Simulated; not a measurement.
The reference is TiPt₃ in the Cu3Au type structure (space group Pm-3m, No. 221; relaxed with 0.1 eV smearing).

```
CELL_PARAMETERS angstrom
      3.94819     0.00000     0.00000
      0.00000     3.94819     0.00000
      0.00000     0.00000     3.94819
ATOMIC_POSITIONS crystal
  Ti 0.00000 0.00000 0.00000
  Pt 0.00000 0.50000 0.50000
  Pt 0.50000 0.00000 0.50000
  Pt 0.50000 0.50000 0.00000
```

Cartesian axes are those of the cell as printed.

The values are results of PBE (PAW, without spin-orbit coupling), not measurements.

Strains are applied to the cell and any free atomic positions relax; under biaxial strain the out-of-plane vector relaxes too.

One change was made to it. Results:

```csv
quantity,base,after
"pressure (mean of the normal stresses, compression positive)",0.0 GPa,-2.9 GPa
energy relative to the base (free energy F),0 meV/atom,+4.2 meV/atom
shortest interatomic distance,2.792 Å,2.788 Å
```

Task: Which of these changes matches the shifts?
A) biaxial strain +1.00 %, plane normal [111], relaxed out of plane
B) biaxial strain +0.50 %, plane normal [111], relaxed out of plane
C) biaxial strain +2.00 %, plane normal [111], relaxed out of plane
D) biaxial strain +1.50 %, plane normal [111], relaxed out of plane

Result: A, biaxial strain +1.00 %, plane normal [111], relaxed out of plane. For comparison, the energy relative to the base in the other runs: biaxial strain +0.50 %, plane normal [111], relaxed out of plane gives +1.1 meV/atom; biaxial strain +2.00 %, plane normal [111], relaxed out of plane gives +16 meV/atom; biaxial strain +1.50 %, plane normal [111], relaxed out of plane gives +9.3 meV/atom.

No phonon test of stability was made. The final runs are not spin-polarised.
